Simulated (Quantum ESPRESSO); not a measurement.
Troubleshooting Quantum ESPRESSO: a failed run on YGa2 (P6/mmm, 3 atoms in the cell). The aim is a self-consistent single point with DFT, PBEsol, plane waves, PseudoDojo standard norm-conserving (PBESOL) pseudopotentials.

The input file:

```fortran
&control
  calculation = 'scf'
  prefix = 'yga2'
  outdir = './work'
  pseudo_dir = './'
  tprnfor = .true.
  tstress = .true.
/
&system
  ibrav = 4
  A = 4.294170899
  C = 4.186231000
  nat = 3
  ntyp = 2
  ecutwfc = 80
  occupations = 'smearing'
  smearing = 'fermi-dirac'
  degauss = 0.0073499
  mixing_beta = 0.7
/
&electrons
  conv_thr = 1.0d-10
/
ATOMIC_SPECIES
Ga    69.7230  Ga.upf
Y     88.9058  Y.upf
ATOMIC_POSITIONS crystal
Ga    0.333333333    0.666666667    0.500000000
Ga    0.666666667    0.333333333    0.500000000
Y     0.000000000    0.000000000    0.000000000
K_POINTS automatic
6 6 6  1 1 1
```

Output (repeated stretches shortened):

```
     This program is part of the open-source Quantum ESPRESSO suite
     for quantum simulation of materials; please cite

 %%%%%%%%%%%%%%%%%%%%%%%%%%%%%%%%%%%%%%%%%%%%%%%%%%%%%%%%%%%%%%%%%%%%%%%%%%%%%%
     Error in routine  read_namelists (1):
      bad line in namelist &system: "  mixing_beta = 0.7" (error could be in the previous line)
 %%%%%%%%%%%%%%%%%%%%%%%%%%%%%%%%%%%%%%%%%%%%%%%%%%%%%%%%%%%%%%%%%%%%%%%%%%%%%%

     stopping ...
```

**Question.** From the messages shown, name the fault and mend the input.

**Answer.** The fault is a keyword in the wrong namelist. Each namelist knows its own keys alone. To fix it, move `mixing_beta` from `&system` to `&electrons`. The program stopped before any SCF iteration.

An input that runs soundly differs in these lines (not the only fix; some lines may just follow from the change or write a value another way):
```diff
   degauss = 0.0073499
-  mixing_beta = 0.7
 /
 &electrons
   conv_thr = 1.0d-10
+  mixing_beta = 0.7
 /
```

With that input, the run converged in 10 iterations: free energy E − TS -5267.0103 eV; Fermi level (on the code's own zero) 10.56 eV; pressure -6.55 GPa (DFT, PBEsol, plane waves, PseudoDojo standard norm-conserving (PBESOL) pseudopotentials).

On the sound input: the starting cell comes from a database of published, mostly measured structures (it also holds non-ambient and calculated ones), without a prior relaxation at this level. Its lattice was rescaled by a random factor within 2.5 % of one. With a pressure of about -7 GPa the cell is away from its equilibrium volume at this level.
